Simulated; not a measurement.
Here is the system:

```xyz
2
Lattice="-0.0141 2.4054 2.4300 2.4054 -0.0141 2.4300 2.3913 2.3913 0.0000" Properties=species:S:1:pos:R:3 pbc="T T T"
Be     0.0000     0.0000     0.0034
S      3.5869     3.5869     3.6416
```

The numbers are results of PBEsol with spin-orbit coupling, rigid bands (plane waves, PAW), not measurements. Condition of this run: uniaxial stress along [110] of 2 GPa (compression positive) (the target of the relaxation). Cell: cell and atoms relaxed with PBEsol, then loaded as said.

**Question.** What conductivity effective mass do dilute electrons have at 300 K?

**Answer.** 0.42 (x), 0.42 (y), 0.29 (z) mₑ.

**Question.** Predict the hole conductivity mass (n e² τ/σ) at 300 K, by direction if it differs.

**Answer.** 0.58 (x), 0.58 (y), 0.71 (z) mₑ, from the diagonal elements of σ. x and y are not principal axes here: σ also has a large positive xy element, so holes are much lighter along [110], the axis of compression, than along [1-10].

**Question.** And the band gap?

**Answer.** 2.78 eV at this level; semilocal functionals usually fall short of the measured gap.

Rigid bands, one relaxation time for all states, no polarons.
